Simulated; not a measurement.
Consider Co in the hcp (Mg type) structure (space group P6_3/mmc, No. 194; a = 2.494 Å, c = 4.037 Å; ferromagnetic; relaxed with 0.1 eV smearing). Axes: x lies along a and z along c of the hexagonal cell.

Calculations: plane-wave PAW DFT at the PBE level (unnamed code 420 eV), no spin-orbit coupling.

It is then changed as follows: uniaxial strain ε_yy = −1.06 %, all other strain components held at zero; the atoms relax in the strained cell.

Q: Predict the stress tensor and what it implies for the stiffness.

A: Stress of the strained cell less that of the base (GPa, compression positive):
```
    1.9     0.0     0.0
    0.0     3.9     0.0
    0.0     0.0     1.2
```

Then −Δσ_ii/ε with ε = -0.0106 gives relaxed-ion elastic constants: C22 ≈ 371 GPa, C12 ≈ 178 GPa and C23 ≈ 116 GPa.

Other magnetic orders, which the real material may have, were not ruled out. Stability against distortions was not tested.
